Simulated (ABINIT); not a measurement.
ABINIT run on Be (P6_3/mmc, 4 atoms in the cell): self-consistent single point

Method: PBE, norm-conserving pseudopotentials (PseudoDojo nc-sr-05 PBE standard) (plane waves; ABINIT 10.0.3).

This input was run:

```
# Be, PseudoDojo nc-sr-05 PBE standard
pp_dirpath "./"
pseudos "Be.upf"
acell 3*1.0
rprim
         4.3870822590    0.0000000203    0.0000000000
        -2.1935411470    3.7993246746    0.0000000000
         0.0000000000    0.0000000000   14.1154661352
natom 4
ntypat 1
znucl 4
typat 1 1 1 1
xred
         0.0000000000    0.0000000000    0.0000000000
         0.0000000000    0.0000000000    0.5000000000
         0.3333333333    0.6666666667    0.2500000000
         0.6666666667    0.3333333333    0.7500000000
ecut 44
occopt 7
tsmear 0.272 eV
nband 13
kptopt 1
ngkpt 16 16 5
nshiftk 1
shiftk 0 0 0
nstep 50
toldfe 1.0e-09
prtwf 0
prtden 0
enunit 1
```

Output (repeated stretches shortened):

```
 Symmetries : space group P6_3/m m c (#194); Bravais hP (primitive hexag.)

 -outvars: echo values of preprocessed input variables --------
            acell      1.0000000000E+00  1.0000000000E+00  1.0000000000E+00 Bohr
             ecut      4.40000000E+01 Hartree
           enunit           1
              ixc     -101130
         kptrlatt       16    0    0      0   16    0      0    0    5
          kptrlen      7.01933161E+01
            natom           4
            nband          13
            ngfft          30      30      90
             nkpt          90
            nstep          50
             nsym          24
           ntypat           1
           occopt           7
            rprim      4.3870822590E+00  2.0300000000E-08  0.0000000000E+00
                      -2.1935411470E+00  3.7993246746E+00  0.0000000000E+00
                       0.0000000000E+00  0.0000000000E+00  1.4115466135E+01
          spgroup         194
           toldfe      1.00000000E-09 Hartree
           tsmear      9.99581651E-03 Hartree
            typat      1  1  1  1
             xred      0.0000000000E+00  0.0000000000E+00  0.0000000000E+00
                       0.0000000000E+00  0.0000000000E+00  5.0000000000E-01
                       3.3333333333E-01  6.6666666667E-01  2.5000000000E-01
                       6.6666666667E-01  3.3333333333E-01  7.5000000000E-01
            znucl        4.00000

== DATASET  1 ==================================================================

 Real(R)+Recip(G) space primitive vectors, cartesian coordinates (Bohr,Bohr^-1):
 R(1)=  4.3870823  0.0000000  0.0000000  G(1)=  0.2279419  0.1316023  0.0000000
 R(2)= -2.1935411  3.7993247  0.0000000  G(2)= -0.0000000  0.2632047  0.0000000
 R(3)=  0.0000000  0.0000000 14.1154661  G(3)=  0.0000000  0.0000000  0.0708443
 Unit cell volume ucvol=  2.3527588E+02 bohr^3
 Angles (23,13,12)=  9.00000000E+01  9.00000000E+01  1.20000000E+02 degrees

 getcut: wavevector=  0.0000  0.0000  0.0000  ngfft=  30  30  90
         ecut(hartree)=     44.000   => boxcut(ratio)=   2.13528

12 -101130 1 -1 1358                          pspcod,pspxc,lmax,lloc,mmax
     nproj     2     2

   1.98259351E+02                                ecore*ucvol(ha*bohr**3)

_setup2: Arith. and geom. avg. npw (full set) are    3280.027    3279.993

--- !BeginCycle
solver: {iscf: 7, nstep: 50, nline: 4, wfoptalg: 0, }
tolerances: {toldfe: 1.00E-09, }
...

     iter   Etot(hartree)      deltaE(h)  residm     vres2
 ETOT  1  -55.768648176137    -5.577E+01 2.053E-01 3.756E+00
 ETOT  2  -55.811229053292    -4.258E-02 9.393E-03 9.659E-02
 ETOT  3  -55.811231727556    -2.674E-06 3.846E-03 1.651E-03
 ETOT  4  -55.811231777533    -4.998E-08 8.632E-04 5.151E-06
 ETOT  5  -55.811231777849    -3.164E-10 4.320E-04 3.237E-08
 ETOT  6  -55.811231777853    -3.531E-12 4.696E-04 1.781E-10

 At SCF step    6, etot is converged :
  for the second time, diff in etot=  3.531E-12 < toldfe=  1.000E-09

 Cartesian components of stress tensor (hartree/bohr^3)
  sigma(1 1)=  2.80154987E-04  sigma(3 2)=  0.00000000E+00
  sigma(2 2)=  2.80154987E-04  sigma(3 1)=  0.00000000E+00
  sigma(3 3)=  4.30891283E-04  sigma(2 1)= -8.16353404E-14

 ----iterations are completed or convergence reached----

 reduced coordinates (array xred) for    4 atoms
       0.000000000000      0.000000000000      0.000000000000
       0.000000000000      0.000000000000      0.500000000000
       0.333333333333      0.666666666667      0.250000000000
       0.666666666667      0.333333333333      0.750000000000
 cartesian forces (eV/Angstrom) at end:
    1     -0.00000000000000    -0.00000000000000    -0.00000000000000
    2     -0.00000000000000    -0.00000000000000    -0.00000000000000
    3      0.00000000000000     0.00000000000000    -0.00000000000000
    4      0.00000000000000     0.00000000000000    -0.00000000000000
 frms,max,avg= 2.7309023E-28 4.4382871E-28   0.000E+00  0.000E+00  0.000E+00 e/A
 length scales=  1.000000000000  1.000000000000  1.000000000000 bohr
              =  0.529177208590  0.529177208590  0.529177208590 angstroms
 Fermi (or HOMO) energy (eV) =   6.51502   Average Vxc (eV)= -10.77193
 Eigenvalues (   eV  ) for nkpt=  90  k points:
 kpt#   1, nband= 13, wtk=  0.00078, kpt=  0.0000  0.0000  0.0000 (reduced coord)
 -93.80771  -93.80273  -93.79312  -93.78814   -4.39891   -2.38682   -2.36479    2.12650
   6.87711   15.77015   15.77076   21.74005   21.74006
 prteigrs : prtvol=0 or 1, do not print more k-points.

--- !EnergyTerms
comment             : Components of total free energy in Hartree
kinetic             :  3.46449767239185E+01
hartree             :  8.62044412086981E+00
xc                  : -9.73074738116844E+00
Ewald energy        : -2.37644153490325E+01
psp_core            :  8.42667548359259E-01
local_psp           : -3.09760691471855E+01
non_local_psp       : -3.54477965225853E+01
internal            : -5.58109400068241E+01
'-kT*entropy'       : -2.91771028542991E-04
total_energy        : -5.58112317778527E+01
total_energy_eV     : -1.51870085160658E+03
band_energy         : -2.70864828248670E+01
...

-Cartesian components of stress tensor (GPa)         [Pressure= -9.7207E+00 GPa]
- sigma(1 1)=  8.24244289E+00  sigma(3 2)=  0.00000000E+00
- sigma(2 2)=  8.24244289E+00  sigma(3 1)=  0.00000000E+00
- sigma(3 3)=  1.26772571E+01  sigma(2 1)= -2.40179423E-09

 Calculation completed.
```

The run converged in 6 iterations.

The starting cell was generated: these elements placed on a structure prototype, without a prior relaxation; it need not be a known phase or ordering of this composition. Its lattice was rescaled by a random factor within 2.5 % of one. With a pressure of about -10 GPa the cell is away from its equilibrium volume at this level.

Cost on one core of a shared machine: roughly 50 s.
